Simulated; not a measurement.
How the elastic constant C66 of corundum Ga₂O₃ (metastable phase) moves with the method

No measured value is used here.

```tsv
level (code)	value (GPa)	cell (Å³/atom)
LDA	112	9.41
PBE	95.5	10.06
PBEsol	104	9.71
r²SCAN	113	9.64
```

Each level is taken at its own relaxed cell. Cutoffs differ between the levels. The program's density-functional and Hartree–Fock values are scalar-relativistic unless marked +SOC, with PAW data made under PBE.

The program is an electronic-structure code.
